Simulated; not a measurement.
We look at the formation energy of Cs3Ir (Fm-3m) from the elements. Reaction: Ir (fcc) + 3 Cs (bcc) → Cs3Ir (Fm-3m). Negative: the products are lower in energy. The value is per atom of the solid.

Cs3Ir (Fm-3m), 4 atoms in the cell; this is a structure built by hand that this text hasn't matched to a measured one; spin state with PBE: run without spin, k-point mesh 10×10×10 on the run's own vectors.
```yaml
crystal:
  lattice:
    - [0.00000, 4.28375, 4.28375]
    - [4.28375, 0.00000, 4.28375]
    - [4.28375, 4.28375, 0.00000]
  atoms:
    - { symbol: Cs, position: [0.75000, 0.75000, 0.75000] }
    - { symbol: Cs, position: [0.25000, 0.25000, 0.25000] }
    - { symbol: Cs, position: [0.50000, 0.50000, 0.50000] }
    - { symbol: Ir, position: [0.00000, 0.00000, 0.00000] }
```

Ir (fcc, Fm-3m), 1 atom in the cell; spin state with PBE: run without spin, k-point mesh 26×26×26 on the run's own vectors. Conventional cell: a = b = c = 3.8716 Å, α = β = γ = 90.00°.

Cs (bcc, Im-3m), 1 atom in the cell, k-point mesh 14×14×14 on the run's own vectors. Conventional cell: a = b = c = 6.1546 Å, α = β = γ = 90.00°.

All numbers come from an electronic-structure code, plane waves with PAW, the program's default PAW set, cutoff 420 eV. The structures are at rest with PBE; other levels are single points on them. HSE06 runs on coarser k-point meshes, mended by the PBE difference between the two meshes. Some cells are metallic or hold partly filled levels, where a hybrid on a coarse mesh is less sure. Neutral cells; Fermi-Dirac smearing of at most 0.10 eV in the solids, energies taken to zero width. The lattices are those relaxed with PBE, so at other levels the solids can be strained, which adds to the spread. A dispersion term (D3(BJ), or D4 for r2SCAN) was computed beside these levels and is taken off wherever the name lacks it. No zero-point or thermal terms. The runs are scalar-relativistic, without spin-orbit coupling.

Problem. What is the computed value (PBE)?

Solution. 0.74 eV/atom, for Ir (fcc) + 3 Cs (bcc) → Cs3Ir (Fm-3m).

Problem. How does the value move with the functional?

Solution. 
```
Method  value (eV/atom)  less PBE
------  ---------------  --------
HSE06              0.80      0.06
```

The levels span 0.06 eV/atom, from PBE (0.74) to HSE06 (0.80).
